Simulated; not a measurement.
Take PbS in the rock salt structure (space group Fm-3m, No. 225; a = 5.9030 Å) as the base. Axes: x, y, z lie along the cube axes.

Modification: tensile biaxial strain of 0.35 % in the plane normal to [110], as in epitaxy on a mismatched substrate; the out-of-plane cell vector and the atoms relax.

Levels (PAW): PBEsol (420 eV, no spin-orbit coupling); r2SCAN (500 eV, no spin-orbit coupling); HSE06 (420 eV, no spin-orbit coupling).

At the geometry relaxed with PBEsol, these levels gave the following band gaps, in shuffled order: (a) 0.54 eV, (b) 0.71 eV, (c) 0.18 eV.

Problem. Match each gap to its level.

Solution. (a) r2SCAN; (b) HSE06; (c) PBEsol.

A biaxial case was relaxed in a doubled cell and then solved in the primitive one. Single points use the geometry relaxed with PBEsol. HSE06 was sampled on its mesh, a few special points and the semilocal edge points, so its gap is an upper bound. Spin-orbit coupling, missing from the scalar runs, can matter with Pb. No phonon test of stability was made. The base started in Pnma and relaxed to Fm-3m at this level. The zero or small gap of PbS can change with the level of theory.
